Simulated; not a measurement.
GeS2 (I-42d, No. 122, 6 atoms in the cell; start COD 1528803) was calculated with r²SCAN (PAW).

Numerical settings: plane-wave cutoff 560 eV, 10×10×10 k mesh, Fermi–Dirac smearing 0.01 eV, scalar-relativistic PAW data made under PBE.

Cell (relaxed at this level):

GeS₂ has the tetragonal space group I-42d (No. 122), Pearson symbol tI12. Cell: a = b = 5.6783 Å, c = 9.0179 Å, α = β = γ = 90.00°. S on 8d is coordinated by 2 Ge at 2.228 Å (bent). Ge on 4a is surrounded by 4 S at 2.228 Å (tetrahedral). (Neighbours: up to the widest gap in distance over summed covalent radii, below 1.35, at either atom.)
(The calculation used a cell of 6 atoms; values per cell refer to that cell.)

### Question
What does this level give for the band gap, smallest direct gap on the k points sampled and Γ–Γ gap?

### Answer

- band gap = 2.96 eV (indirect)
- smallest direct gap on the k points sampled = 3.16 eV
- Γ–Γ gap = 3.19 eV

Note: the relaxation could not lower the start's symmetry, so a distorted cell can lie lower.

Spin–orbit coupling is not included.

The computed numbers hold no vibrational or temperature effects.
